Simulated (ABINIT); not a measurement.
ABINIT run on a (100) slab of ZrO2 (cut from a parent of space group no. 225; 6 atoms in the cell): self-consistent single point.

Computed with PBE, PAW (JTH v2.0 PBE PAW) (plane waves; ABINIT).

The change in words: lattice scaled in the plane by 0.98. Reference geometry:
```xyz
6
Lattice="3.5169 0.0000 0.0000 -3.5169 3.5169 0.0000 0.0000 0.0000 15.8176" Properties=species:S:1:pos:R:3 pbc="T T T"
O      0.0000     1.7584     6.0000
O      1.7584     0.0000     6.0000
O      1.7584     0.0000     8.5451
O      0.0000     1.7584     8.5451
Zr     0.0000     0.0000     9.8176
Zr    -1.7584     1.7584     7.2725
```

Reference input (self-consistent single point, DFT, PBE, plane waves, PAW (JTH v2.0 PBE PAW)): pseudos = [O.GGA_PBE-JTH.xml, Zr.GGA_PBE-JTH.xml]; ecut = 653 eV; pawecutdg = 1306 eV; occopt = 3; tsmear = 0.00183747 Ha; ngkpt = 11 11 1; nshiftk = 1; shiftk = 0 0 0; potentials = JTH v2.0 PBE PAW; nband = 31; kptopt = 1; nstep = 80. This run's input differs from it in these lines:

```diff
@@ -5,4 +5,4 @@
 rprim
-         6.6458946597    0.0000000000    0.0000000000
-        -6.6458946597    6.6458946597    0.0000000000
+         6.5129769933    0.0000000000    0.0000000000
+        -6.5129769933    6.5129769933    0.0000000000
          0.0000000000    0.0000000000   29.8909319489
```

Log, with long lists cut:

```
--- !BeginCycle
solver: {iscf: 17, nstep: 80, nline: 4, wfoptalg: 10, }
tolerances: {toldfe: 1.00E-09, }
...

     iter   Etot(hartree)      deltaE(h)  residm     nres2
 ETOT  1  -160.20762141014    -1.602E+02 1.154E-01 3.340E+02
 ETOT  2  -160.72328305002    -5.157E-01 4.127E-02 1.475E+03
 ETOT  3  -159.90701880517     8.163E-01 1.179E-01 1.085E+02
 ETOT  4  -159.79342668113     1.136E-01 8.741E-02 4.873E+01
 ETOT  5  -159.75070789727     4.272E-02 8.641E-03 5.032E+01
   [... 24 lines left out ...]
 ETOT 30  -159.71201942667    -5.024E-10 2.241E-08 4.606E-09
 ETOT 31  -159.71201943304    -6.370E-09 2.678E-08 2.546E-10
 ETOT 32  -159.71201943324    -2.088E-10 1.158E-08 1.132E-10
 ETOT 33  -159.71201943328    -3.200E-11 1.168E-08 1.509E-11
 At SCF step   33, etot is converged :
  for the second time, diff in etot=  3.200E-11 < toldfe=  1.000E-09

 Cartesian components of stress tensor (hartree/bohr^3)
  sigma(1 1)= -1.34836566E-04  sigma(3 2)=  0.00000000E+00
  sigma(2 2)= -1.34836566E-04  sigma(3 1)=  0.00000000E+00
  sigma(3 3)=  3.07650281E-05  sigma(2 1)=  0.00000000E+00

 ----iterations are completed or convergence reached----

 reduced coordinates (array xred) for    6 atoms
       0.500000000000      0.500000000000      0.379324000000
       0.500000000000      0.000000000000      0.379324000000
       0.500000000000      0.000000000000      0.540227000000
       0.500000000000      0.500000000000      0.540227000000
       0.000000000000      0.000000000000      0.620676000000
       0.000000000000      0.500000000000      0.459773000000
   [... lines left out ...]
 Fermi (or HOMO) energy (hartree) =  -0.02636   Average Vxc (hartree)=  -0.19643
   [... lines left out ...]
'-kT*entropy'       : -1.70893372105068E-03
total_energy        : -1.59712020001831E+02
total_energy_eV     : -4.34598508332582E+03
...

-Cartesian components of stress tensor (GPa)         [Pressure=  2.3430E+00 GPa]
- sigma(1 1)= -3.96702808E+00  sigma(3 2)=  0.00000000E+00
- sigma(2 2)= -3.96702808E+00  sigma(3 1)=  0.00000000E+00
- sigma(3 3)=  9.05138223E-01  sigma(2 1)=  0.00000000E+00

 Calculation completed.
```

The run converged in 33 iterations. 

The starting cell comes from a database of computed structures (which also holds hypothetical and non-ambient phases and stackings), without a prior relaxation at this level. The slab is cut from that crystal, and its faces are unrelaxed. Its lattice was rescaled in the plane by a random factor within 2.5 % of one. For this run, on top of that: lattice scaled in the plane by 0.98. Spin polarisation is off, though cut faces can carry moments; the slab shows no gap. The two faces of this cut differ, and no dipole correction was used. Forces in this geometry exceed 1 eV/Å.

These are the values that this program gave, and no reference: the one-centre exchange-correlation terms come from a truncated expansion.

Cost on one core of a shared machine: roughly 10 min.
